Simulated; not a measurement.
Worked example: self-consistent single point of a (001) slab of MgBr2 (cut from a parent of space group no. 164; 6 atoms in the cell) in the unnamed code.

Method: LDA (PW92), default PAW files made with PBE (plane waves; the unnamed code).

```yaml
crystal:
  lattice:
    - [3.83818, 0.00000, 0.00000]
    - [-1.91909, 3.32396, 0.00000]
    - [0.00000, 0.00000, 23.34439]
  atoms:
    - { symbol: Mg, position: [0.00000, 0.00000, 0.36357] }
    - { symbol: Br, position: [0.33333, 0.66667, 0.42728] }
    - { symbol: Br, position: [0.66667, 0.33333, 0.29986] }
    - { symbol: Mg, position: [0.00000, 0.00000, 0.63643] }
    - { symbol: Br, position: [0.33333, 0.66667, 0.70014] }
    - { symbol: Br, position: [0.66667, 0.33333, 0.57272] }
```

Reference input (self-consistent single point, DFT, LDA (PW92), plane waves, default PAW files made with PBE): basis.ecutwfc = 420 eV; kpoints.mp_grid.grid = 7 7 1; hamiltonian.xc = lda; hamiltonian.pseudopotentials = {kind: paw} (the program's default PAW files); scf.occupations.method = fermi_dirac; scf.occupations.width = 0.05 eV. This run's input differs from it in these lines:

Unnamed-code input:
```diff
@@ -14,3 +14,3 @@
 basis:
-  ecutwfc: 420.0
+  ecutwfc: 210.0
 kpoints:
```

Output (repeated stretches shortened):

```
SCF iter   1: F=—  HF=-14582.469752 eV  |F-HF|=—  |Δ(HF+E_count)|=         —  Δρ=9.88e-3  dr2=8.18e-2  ethr=1.77e-3  ⟨swp⟩=12.4  Hψ=1570  notcnv=0
all-band conjugate gradients solve this SCF's bands
preconditioner: auto → Resta (q_TF=auto, 2.013 Å⁻¹)
SCF iter   2: F=—  HF=-14582.363457 eV  |F-HF|=—  |Δ(HF+E_count)|=   1.06e-1  Δρ=3.37e-3  dr2=1.06e-2  ethr=1.70e-4  ⟨swp⟩=2.0  Hψ=529  notcnv=0  defer=15
   [... lines left out ...]
SCF iter   4: F=—  HF=-14582.355707 eV  |F-HF|=—  |Δ(HF+E_count)|=   5.41e-5  Δρ=1.88e-4  dr2=6.43e-5  ethr=1.20e-6  ⟨swp⟩=2.0  Hψ=321  notcnv=0  defer=15
SCF iter   5: F=—  HF=-14582.355718 eV  |F-HF|=—  |Δ(HF+E_count)|=   1.08e-5  Δρ=1.72e-5  dr2=1.15e-6  ethr=1.34e-7  ⟨swp⟩=2.1  Hψ=329  notcnv=0  defer=15
SCF iter   6: F=—  HF=-14582.355718 eV  |F-HF|=—  |Δ(HF+E_count)|=   1.77e-7  Δρ=5.91e-6  dr2=1.76e-7  ethr=2.08e-10  ⟨swp⟩=13.4  Hψ=1225  notcnv=0
SCF iter   7: F=-14582.355718 eV  HF=-14582.355718 eV  |F-HF|=3.07e-8  |Δ(HF+E_count)|=   4.20e-8  Δρ=2.09e-6  dr2=4.31e-8  ethr=2.08e-10  ⟨swp⟩=4.6  Hψ=781  notcnv=0
SCF 1 converged in 7 iterations: F = -14582.355718 eV  dr2 = 4.31e-8
Free energy (F): -14582.355718 eV
Internal energy: -14582.355718 eV  (E = F + TS)
E sigma→0 (E₀):  -14582.355718 eV
Fermi energy:    0.003813 eV
--- Forces (eV/Å), atoms counted from 1 ---
  atom   1  Mg     0.00000000     0.00000000     0.00149741
  atom   2  Br     0.00000000     0.00000000    -0.10521109
  atom   3  Br     0.00000000    -0.00000000     0.16701972
  atom   4  Mg    -0.00000000    -0.00000000    -0.00149741
  atom   5  Br     0.00000000     0.00000000    -0.16701972
  atom   6  Br    -0.00000000    -0.00000000     0.10521109
--- Stress (GPa, compression-positive) ---
       -1.078081       0.000000      -0.000000
        0.000000      -1.078081      -0.000000
       -0.000000      -0.000000      -0.659230
  P = ⅓ Tr σ = -0.9385 GPa (-9.385 kbar)
  The stress holds the Pulay correction. Without it, at fixed plane waves, as pw.x and ABINIT print it: P = -14.7890 GPa
```

The run converged in 7 iterations. Against the reference run the free energy rises by 869 meV/atom, the largest force goes from 0.144 to 0.167 eV/Å and the gap on the mesh goes from 4.437 to 4.593 eV.

The starting cell comes from a database of computed structures (which also holds hypothetical and non-ambient phases and stackings), without a prior relaxation at this level. The slab is cut from that crystal, and its faces are unrelaxed. Its lattice was rescaled by up to half a per cent. Spin polarisation is off, though cut faces can carry moments; a gap of a slab can lie between surface states. The cutoff lies below the one recommended for these files.
